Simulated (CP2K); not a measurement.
# Short convergence ladders for PdIn (P4mm, 2 atoms in the cell)

```
PdIn
1.0
    3.25975     0.00000     0.00000
    0.00000     3.25975     0.00000
    0.00000     0.00000     3.25975
In Pd
1 1
Direct
  0.50000   0.50000   0.51534
  0.00000   0.00000   0.00000
```

Base method: PBE, GPW, DZVP-MOLOPT-SR-GTH basis, GTH-PBE potentials (GTH_POTENTIALS) run with CP2K.

Base settings: CUTOFF = 500 Ry; REL_CUTOFF = 50 Ry; SMEAR/METHOD = GAUSSIAN; SIGMA = 0.1 eV; KPOINTS/SCHEME = MONKHORST-PACK 5 5 5; XC_FUNCTIONAL = PBE; In/BASIS_SET = DZVP-MOLOPT-SR-GTH-q13; In/POTENTIAL = GTH-PBE-q13; Pd/BASIS_SET = DZVP-MOLOPT-SR-GTH-q18; Pd/POTENTIAL = GTH-PBE-q18.

Core times come from one kind of shared machine, to one figure; runs under 30 s give none.

**Shifted k-point meshes**

Only quantities that move along the ladder and can be compared are tabulated.

```tsv
KPOINTS/SCHEME	free energy less the last step's (meV/atom)	pressure (GPa)	largest difference of a force vector from the last step's (eV/Å)
MONKHORST-PACK 2 2 2	1057.71	15.41	0.216
MACDONALD 3 3 3 0.1666666667 0.1666666667 0.1666666667	-16.94	5.98	0.004
MONKHORST-PACK 4 4 4	79.53	7.94	0.001
MONKHORST-PACK 6 6 6	-15.73	6.63	0.002
MONKHORST-PACK 8 8 8	5.07	6.82	0.003
MONKHORST-PACK 10 10 10	-0.21	6.61	0.001
MACDONALD 11 11 11 0.04545454545 0.04545454545 0.04545454545	0.00	6.64	0.000
```

Coarsest KPOINTS/SCHEME that holds the pressure within 1 GPa of the last step, with all finer ones: MONKHORST-PACK 6 6 6; the step before is off by 1.3 GPa.

Coarsest KPOINTS/SCHEME that holds the forces within 0.005 eV/Å of the last step, with all finer ones: MACDONALD 3 3 3 0.1666666667 0.1666666667 0.1666666667; the step before is off by 0.22 eV/Å.

Coarsest KPOINTS/SCHEME that holds the free energy within 1 meV/atom of the last step, with all finer ones: MONKHORST-PACK 10 10 10; the step before is off by 5.1 meV/atom.

**The k-point mesh at a smearing width of 0.3 eV**

In this ladder: SIGMA = 0.3 eV. Moved along: GAMMA_CENTERED.

Only quantities that move along the ladder and can be compared are tabulated.

| KPOINTS/SCHEME | free energy less the last step's (meV/atom) | pressure (GPa) | largest difference of a force vector from the last step's (eV/Å) |
|---|---|---|---|
| MONKHORST-PACK 4 4 4 | 0.28 | 7.09 | 0.011 |
| MONKHORST-PACK 5 5 5 | 4.28 | 7.37 | 0.001 |
| MONKHORST-PACK 6 6 6 | 13.90 | 7.01 | 0.002 |
| MONKHORST-PACK 9 9 9 | 4.74 | 6.93 | 0.001 |
| MONKHORST-PACK 11 11 11 | 0.00 | 6.77 | 0.000 |

Coarsest KPOINTS/SCHEME that holds the pressure within 0.5 GPa of the last step, with all finer ones: MONKHORST-PACK 6 6 6; the step before is off by 0.60 GPa.

Coarsest KPOINTS/SCHEME that holds the forces within 0.01 eV/Å of the last step, with all finer ones: MONKHORST-PACK 5 5 5; the step before is off by 0.011 eV/Å.

Coarsest KPOINTS/SCHEME that holds the free energy within 2 meV/atom: not settled: the last two steps still differ by 4.7 meV/atom, over half the tolerance, so the ladder does not show it.

**The width of Methfessel-Paxton smearing**

In this ladder: SMEAR/METHOD = METHFESSEL_PAXTON; KPOINTS/SCHEME = MONKHORST-PACK 8 8 8; GAMMA_CENTERED = T.

Narrow widths need finer meshes than wide ones, so the last steps can hold mesh noise.

Only quantities that move along the ladder and can be compared are tabulated; pressure and forces are left out, as mesh noise rules them at narrow widths.

```csv
SIGMA,free energy less the last step's (meV/atom),core time / last (rough)
1 eV,-1.47,1
0.5 eV,-3.01,1
0.3 eV,-2.53,0.8
0.2 eV,-1.55,0.7
0.1 eV,0.00,1
```

Widest SIGMA that holds the free energy within 2 meV/atom: not settled: the last two steps still differ by 1.5 meV/atom, over half the tolerance, so the ladder does not show it.

On the base run: the starting cell has typed, rounded lattice constants, without a prior relaxation at this level. Its lattice was rescaled by up to half a per cent. One atom was moved a little off its site on purpose. Spin polarisation is off. Values carry the incompleteness of an atom-centred basis. In the base run, with a pressure of about 7 GPa the cell is away from its equilibrium volume at this level. Without a gap this mesh is coarse (it stands for a supercell whose shortest vector is 16 Å).

Left out of this page: 2 runs of the series outside the window shown, repeating another row's setting, or not comparable.
